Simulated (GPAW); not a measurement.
Relaxation of cell and atoms of LiF (Fm-3m, 2 atoms in the cell) at several settings

```yaml
crystal:
  lattice:
    - [0.00000, 2.05009, 2.05009]
    - [2.05009, 0.00000, 2.05009]
    - [2.05009, 2.05009, 0.00000]
  atoms:
    - { symbol: Li, position: [0.00000, 0.00000, 0.00000] }
    - { symbol: F, position: [0.50000, 0.50000, 0.50000] }
```

Base: PBE, GPAW PAW datasets PBE (gpaw-data 1.0.1) in GPAW. Its settings: mode = pw; ecut = 900 eV; xc = PBE; kpts = 9 9 9; mesh shift (steps) = 0 0 0; occupations.name = methfessel-paxton; occupations.width = 0.01 eV; occupations.order = 0; nbands = -6; convergence.bands = -4; symmetry.symmorphic = false; symmetry.tolerance = 0.0005; maxiter = 100. Starting volume 8.62 Å³ per atom.

Each line gives the change from the base single point and the result:

- convergence.density: default → 1e-05 e/electron; optimizer: default → LBFGS; fmax: default → 0.05 eV/Å; scalar_pressure: default → -2 GPa: final cell a = b = c = 2.8993 Å, α = β = γ = 60.00°; final volume per atom 8.62 Å³; relaxation steps 0; free energy against the base single point 0.0 meV/atom.
- ecut: 900 eV → 540 eV; convergence.density: default → 1e-05 e/electron; optimizer: default → LBFGS; fmax: default → 0.05 eV/Å: final cell a = 2.8604 Å, b = 2.8604 Å, c = 2.8604 Å, α = 60.00°, β = 60.00°, γ = 60.00°; final volume per atom 8.27 Å³; relaxation steps 2; free energy against the base single point 51.4 meV/atom.
- convergence.density: default → 1e-05 e/electron; optimizer: default → LBFGS; fmax: default → 0.05 eV/Å: final cell a = b = c = 2.871 Å, α = β = γ = 60.00°; final volume per atom 8.37 Å³; relaxation steps 2; free energy against the base single point 1.4 meV/atom.

The starting cell comes from a database of computed structures (which also holds hypothetical and non-ambient phases and stackings), without a prior relaxation at this level. Its lattice was rescaled by a random factor within 2.5 % of one.

At such cutoffs GPAW's stress carries a finite-basis (Pulay) error, which enters relaxed cells too; its log prints stress with tension positive. A relaxation without external pressure should lower the energy: the rise of 1.4 meV/atom at 900 eV is a numerical artefact, as the plane-wave set and the grid change with the cell. The 51.4 meV/atom at 540 eV comes mostly from the lower cutoff, not from the change of cell. The run at -2 GPa took no steps because the starting cell is already at about that pressure.
